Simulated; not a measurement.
Levels about the gap of amorphous Si₂₆O₄₆ (72 atoms in a cell of 1052 Å³, 2.32 g/cm³; zone centre alone, so wide bands show as single levels with stretches between that a denser mesh fills), at the geometry that PBE relaxed, where it gives 2.0 GPa on a denser mesh. The participation number counts the atoms over which a state spreads; weights are charges in smoothed Voronoi cells. The levels come from a single point, so bond lengths are those of that geometry. Method of the levels: PBE, scalar-relativistic without spin-orbit coupling. Sampling: the zone centre alone; Fermi-Dirac width 0.02 eV; no spin polarisation. The usual formal charges leave 12 electrons over, so the level spacing at the Fermi energy parts defect or band states and needn't be the band gap. At PBE the levels at both edges of the gap are localised (band-tail or defect states), and the nearest levels that spread over about nine atoms or more, still a small part of the cell, lie 4.5 eV apart at the zone centre.

The cell was made by melting and quenching with the CHGNet potential and then relaxed with DFT. O atoms were pushed apart under 1.9 Å during the dynamics, to hinder bonds among them. The hot cell started wider than the set density and was brought back towards it in steps. It is the lowest in DFT energy of 2 quenches. It is a model cell: composition and starting density were chosen by hand, and all elements were melted together. No dispersion term was used. Its density ended at the set value of 2.315 g/cm³. Cooling (nominally 590 K/ps over its main leg) ran many orders faster than in experiment, which tends to leave more defects and strain. Values belong to this one cell and scatter from quench to quench. The volume was held where the preparation left it and the shape relaxed, at a PBE pressure of 2.0 GPa. Stress components on the final sampling reach 2.0 GPa.

```json
[
 {"E - E(highest filled), eV": "-3.04", "filling": "filled", "participation number": "20.4", "largest on": "O, 2 neighbours", "weight O": "0.96", "weight Si": "0.04"},
 {"E - E(highest filled), eV": "-2.73", "filling": "filled", "participation number": "4.5", "largest on": "O, 2 neighbours", "weight O": "0.96", "weight Si": "0.04"},
 {"E - E(highest filled), eV": "-2.48", "filling": "filled", "participation number": "8.4", "largest on": "Si, 3 neighbours", "weight O": "0.51", "weight Si": "0.49"},
 {"E - E(highest filled), eV": "-2.16", "filling": "filled", "participation number": "8.3", "largest on": "Si, 4 neighbours", "weight O": "0.56", "weight Si": "0.44"},
 {"E - E(highest filled), eV": "-1.68", "filling": "filled", "participation number": "8.9", "largest on": "Si, 4 neighbours", "weight O": "0.45", "weight Si": "0.55"},
 {"E - E(highest filled), eV": "-0.76", "filling": "filled", "participation number": "2.8", "largest on": "Si, 2 neighbours", "weight O": "0.38", "weight Si": "0.62"},
 {"E - E(highest filled), eV": "0.00", "filling": "filled", "participation number": "6.2", "largest on": "Si, 3 neighbours", "weight O": "0.29", "weight Si": "0.71"},
 {"E - E(highest filled), eV": "1.29", "filling": "empty", "participation number": "5.4", "largest on": "Si, 3 neighbours", "weight O": "0.27", "weight Si": "0.73"},
 {"E - E(highest filled), eV": "2.77", "filling": "empty", "participation number": "11.9", "largest on": "Si, 4 neighbours", "weight O": "0.44", "weight Si": "0.56"},
 {"E - E(highest filled), eV": "3.02", "filling": "empty", "participation number": "39.2", "largest on": "Si, 4 neighbours", "weight O": "0.56", "weight Si": "0.44"},
 {"E - E(highest filled), eV": "3.28", "filling": "empty", "participation number": "5.3", "largest on": "Si, 2 neighbours", "weight O": "0.40", "weight Si": "0.60"},
 {"E - E(highest filled), eV": "3.48", "filling": "empty", "participation number": "11.3", "largest on": "Si, 4 neighbours", "weight O": "0.43", "weight Si": "0.57"},
 {"E - E(highest filled), eV": "3.55", "filling": "empty", "participation number": "16.8", "largest on": "Si, 3 neighbours", "weight O": "0.41", "weight Si": "0.59"},
 {"E - E(highest filled), eV": "4.02", "filling": "empty", "participation number": "39.5", "largest on": "Si, 2 neighbours", "weight O": "0.58", "weight Si": "0.42"}
]
```

Most localised among these is the filled level at -0.76 eV, on a Si atom, which has 2 neighbours (O 1.68 Å, O 1.71 Å).
